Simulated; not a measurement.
Start of a relaxation of PtS2 on PtS2 on PtS2 (PtS2 octahedral (1T); facing atoms over hollows or bridges):

```yaml
crystal:
  lattice:
    - [3.54132, 0.00000, 0.00000]
    - [-1.77066, 3.06688, 0.00000]
    - [0.00000, 0.00000, 31.58000]
  atoms:
    - { symbol: S, position: [0.66667, 0.33333, 0.28499] }
    - { symbol: Pt, position: [0.00000, 0.00000, 0.32394] }
    - { symbol: S, position: [0.33333, 0.66667, 0.36289] }
    - { symbol: S, position: [0.00000, 0.00000, 0.46105] }
    - { symbol: Pt, position: [0.66667, 0.33333, 0.50000] }
    - { symbol: S, position: [0.33333, 0.66667, 0.53895] }
    - { symbol: S, position: [0.66667, 0.33333, 0.63711] }
    - { symbol: Pt, position: [0.00000, 0.00000, 0.67606] }
    - { symbol: S, position: [0.33333, 0.66667, 0.71501] }
```

Level of theory: PBE+D3(BJ) (plane waves to 420 eV, PAW). No spin–orbit coupling. Its k-point mesh 9×9×1, Fermi–Dirac width 0.01 eV. A dipole correction is on.

Held fixed: the whole cell; free forces relaxed under 0.012 eV/Å.

Question: What does it relax into, and how much energy is released?

Answer: The energy falls by 0.076 eV, and the end has space group P3m1, which the start had and the run cannot lower; the largest move of an atom within the cell is 0.437 Å (S3).

```yaml
crystal:
  lattice:
    - [3.54132, 0.00000, 0.00000]
    - [-1.77066, 3.06688, 0.00000]
    - [0.00000, 0.00000, 31.58000]
  atoms:
    - { symbol: S, position: [0.66667, 0.33333, 0.29822] }
    - { symbol: Pt, position: [0.00000, 0.00000, 0.33764] }
    - { symbol: S, position: [0.33333, 0.66667, 0.37673] }
    - { symbol: S, position: [0.00000, 0.00000, 0.46096] }
    - { symbol: Pt, position: [0.66667, 0.33333, 0.49994] }
    - { symbol: S, position: [0.33333, 0.66667, 0.53917] }
    - { symbol: S, position: [0.66667, 0.33333, 0.62335] }
    - { symbol: Pt, position: [0.00000, 0.00000, 0.66225] }
    - { symbol: S, position: [0.33333, 0.66667, 0.70173] }
```
